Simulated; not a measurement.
These are PBE (plane waves to 420 eV, PAW) values and carry that method's errors.

Plane-averaged electrostatic potential energy along the normal, in eV from the Fermi level, for the (111)A surface of zinc-blende GaP, Ga-terminated, SH on every top atom (bottom of the slab: 3 H on 4 bottom sites):

(z (Å), V (eV)): (3.95, 4.66); (4.24, 4.66); (4.52, 4.66); (4.80, 4.66); (5.08, 4.66); (5.37, 4.66); (5.65, 4.65); (5.93, 4.65); (6.21, 4.65); (6.50, 4.64); (6.78, 4.62); (7.06, 4.58); (7.34, 4.48); (7.63, 4.25); (7.91, 3.63); (8.19, 2.52); (8.47, 2.16); (8.75, 0.77); (9.04, -2.55); (9.32, -6.50); (9.60, -9.31); (9.88, -9.54); (10.17, -7.46); (10.45, -4.84); (10.73, -2.75); (11.01, -0.30); (11.30, 1.98); (11.58, 2.60); (11.86, 1.52); (12.14, -1.97); (12.43, -6.34); (12.71, -9.36); (12.99, -9.88); (13.27, -7.50); (13.56, -4.84); (13.84, -2.97); (14.12, -0.76); (14.40, 1.70); (14.69, 2.72); (14.97, 2.08); (15.25, -0.83); (15.53, -5.26); (15.81, -8.59); (16.10, -9.85); (16.38, -8.06); (16.66, -5.28); (16.94, -3.40); (17.23, -1.38); (17.51, 1.14); (17.79, 2.70); (18.07, 2.53); (18.36, 0.33); (18.64, -3.95); (18.92, -7.64); (19.20, -9.57); (19.49, -8.57); (19.77, -5.78); (20.05, -3.74); (20.33, -1.85); (20.62, 0.67); (20.90, 2.87); (21.18, 3.29); (21.46, 1.52); (21.75, -1.50); (22.03, -3.33); (22.31, -4.08); (22.59, -1.65); (22.88, 2.34); (23.16, 4.62); (23.44, 5.51); (23.72, 5.86); (24.00, 6.00); (24.29, 6.06); (24.57, 6.08); (24.85, 6.09); (25.13, 6.10); (25.42, 6.10); (25.70, 6.10); (25.98, 6.10); (26.26, 6.10); (26.55, 6.10); (26.83, 6.10)

Slab: 43 atoms, 14.3 Å thick at the start with caps and adatoms; k 3x3x1, smearing 0.025 eV, dipole-corrected; 8 atoms held, the rest relaxed; no symmetry held; spin-polarised, no spin-orbit, no U. The slab shows no gap over 0.04 eV on its mesh. The starting moment vanished. It is one candidate, not shown to be the stable structure of the face.

The surface cell has an area of 52.53 Å². What dipole along the normal does the step between the two vacuum levels imply?

the top vacuum level lies 1.44 eV above the bottom one; p = −ε₀ A ΔV (ε₀ = 0.005526 e/(V·Å)) gives -0.42 e·Å a cell.
